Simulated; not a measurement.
The parent structure is BP in the zinc blende structure (space group F-43m, No. 216; a = 4.548 Å). Axes: x, y, z lie along the cube axes.

Method: PBE (PAW; 420 eV plane waves; scalar-relativistic without spin-orbit coupling).

Before the change:

The smallest direct gap comes out as 3.39 eV.

Modification: a pure shear with ε_xy = ε_yx = 0.0086, atoms relaxed at fixed cell.

### Question
Estimate the effect on the smallest direct gap and stress.

### Answer
The smallest direct gap decreases by 0.21 eV, from 3.39 eV to 3.18 eV; the stress (xx, yy, zz, yz, xz, xy; compression positive) amounts to (0.06, 0.06, 0.00, 0.00, 0.00, -3.18) GPa.

The cells carry an imposed strain or load. No phonon test of stability was made.
